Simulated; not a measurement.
**Response to strain in ZnS**

Base system: ZnS in the zinc blende structure (space group F-43m, No. 216).

```xyz
2
Lattice="0.0000 2.7217 2.7217 2.7217 0.0000 2.7217 2.7217 2.7217 0.0000" Properties=species:S:1:pos:R:3 pbc="T T T"
Zn     0.0000     0.0000     0.0000
S      1.3609     1.3609     1.3609
```

Cartesian axes are those of the cell as printed.

Strains are applied to the cell and any free atomic positions relax.

Calculations: plane-wave PAW DFT at the PBE level (unnamed code 420 eV), no spin-orbit coupling.

Notes on the quantities. energy relative to the base: free energy F; pressure: mean of the normal stresses, compression positive.

| case | energy relative to the base | pressure | shortest interatomic distance | band gap | electron mass |
|---|---|---|---|---|---|
| base | 0 meV/atom | 0.01 GPa | 2.357 Å | 2.02 eV | 0.17 mₑ (at Γ) |
| uniaxial strain ε_zz = −3.00 % | +5.6 meV/atom | 2.25 GPa | 2.334 Å | 2.08 eV | 0.17 mₑ (at Γ) |
| uniaxial strain ε_zz = −2.50 % | +3.9 meV/atom | 1.85 GPa | 2.338 Å | 2.07 eV | 0.17 mₑ (at Γ) |
| uniaxial strain ε_zz = −2.00 % | (withheld) | (withheld) | (withheld) | (withheld) | 0.17 mₑ (at Γ) |
| uniaxial strain ε_zz = −1.50 % | +1.4 meV/atom | 1.09 GPa | 2.345 Å | 2.05 eV | 0.17 mₑ (at Γ) |
| uniaxial strain ε_zz = −0.50 % | +0.2 meV/atom | 0.36 GPa | 2.353 Å | 2.03 eV | 0.17 mₑ (at Γ) |
| uniaxial strain ε_zz = +0.50 % | +0.1 meV/atom | -0.34 GPa | 2.361 Å | 1.99 eV | 0.17 mₑ (at Γ) |
| uniaxial strain ε_zz = +1.50 % | +1.3 meV/atom | -1.00 GPa | 2.369 Å | 1.93 eV | 0.16 mₑ (at Γ) |
| uniaxial strain ε_zz = +2.00 % | +2.4 meV/atom | -1.32 GPa | 2.373 Å | 1.91 eV | 0.16 mₑ (at Γ) |
| uniaxial strain ε_zz = +2.50 % | +3.7 meV/atom | -1.63 GPa | 2.377 Å | 1.88 eV | 0.16 mₑ (at Γ) |

Fill in the withheld entries from the trend.


- uniaxial strain ε_zz = −2.00 %, energy relative to the base: +2.5 meV/atom
- uniaxial strain ε_zz = −2.00 %, pressure: 1.46 GPa
- uniaxial strain ε_zz = −2.00 %, shortest interatomic distance: 2.341 Å
- uniaxial strain ε_zz = −2.00 %, band gap: 2.06 eV

Masses are band curvatures over ±0.01 Å⁻¹ around the edge. No phonon test of stability was made.
